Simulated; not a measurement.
**A computed series for TiAl: response to strain**

Consider TiAl (space group P4/mmm, No. 123; a = 2.824 Å, c = 4.075 Å; relaxed with 0.1 eV smearing). Axes: x, y, z lie along a, b, c of the conventional cell.

Strains are applied to the cell and any free atomic positions relax.

The values are results of DFT with PBE, PAW potentials and a 420 eV plane-wave cutoff, no SOC, not measurements.

Notes on the quantities. energy relative to the base: free energy F; pressure: mean of the normal stresses, compression positive.

| case | energy relative to the base | pressure | volume per atom |
|---|---|---|---|
| base | 0 meV/atom | 0.0 GPa | 16.25 Å³ |
| tensor shear ε_xz = +1.14 % | +2.9 meV/atom | 0.1 GPa | 16.25 Å³ |
| tensor shear ε_xz = +0.57 % | +0.7 meV/atom | 0.0 GPa | 16.25 Å³ |
| tensor shear ε_xz = +0.29 % | +0.2 meV/atom | 0.0 GPa | 16.25 Å³ |
| tensor shear ε_xz = +1.71 % | ? | 0.2 GPa | 16.24 Å³ |
| tensor shear ε_xz = +0.86 % | +1.7 meV/atom | 0.0 GPa | 16.25 Å³ |
| tensor shear ε_xz = +2.00 % | +9.0 meV/atom | 0.2 GPa | 16.24 Å³ |
| tensor shear ε_xz = +1.43 % | +4.6 meV/atom | 0.1 GPa | 16.25 Å³ |

Task: Complete the table.

Result: 
- tensor shear ε_xz = +1.71 %, energy relative to the base: +6.6 meV/atom

Stability against distortions was not tested. The final runs are not spin-polarised.
